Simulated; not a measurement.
**SnSe2: energy against strain**

SnSe2 (1T layered, P-3m1, 23.863 Å³/atom at rest, c along z) under a strain ε along c (axis z), the other axes held. PBEsol-D3(BJ) in a plane-wave DFT program (PAW, default set), 420 eV, 10×10×6 Γ-centred mesh, Fermi-Dirac smearing 0.05 eV; ions are relaxed within the symmetry of each cell.

Here s stands for strain and y for E less E0.

```csv
strain (%),E less E0 (meV/atom)
-1.50,0.87
-1.00,0.40
-0.50,0.12
0.00,0.00
0.50,0.04
1.00,0.23
1.50,0.57
3.00,?
```

Fit y against s with a parabola, and predict the withheld value at s = 3.00.

Least squares gives y = -0.001 - 0.0943·s + 0.3200·s². Residuals (row less fit): 0.010, -0.013, -0.006, 0.001, 0.008, 0.005, -0.008; standard error 0.011 (degrees of freedom: 4). Twice the quadratic coefficient over the volume, 2 × 0.3200 meV × 10⁴ × 0.1602 / 23.863 Å³, is the elastic constant C33 = 43 ± 0.6 GPa. At the withheld row, y = -0.001 - 0.0943 × 3.0 + 0.3200 × 3.0² = 2.596 meV/atom. The calculation gives 2.38 meV/atom, 0.216 meV/atom below the prediction (9.1 % of the range of y in the table). The row lies outside the fitted rows, so this is an extrapolation. From the scatter of the fitted rows alone, a prediction at this place has a standard error of 0.041 meV/atom, so the miss is 5.3 times that.

One order more, fitted to all 13 runs of the series, follows each within 0.02, so the miss is the next term of a smooth law. This level leaves no gap over 0.05 eV at strain -1.50, -1.00, -0.50, 0.00, where the mesh may be coarse. Rows are the converged runs of the series near zero and its far end; series whose fitted rows scatter by over a few per cent of the range, as at a crossing or softening among them, aren't shown in this form. Most that stay on the fit to the last digits aren't either.
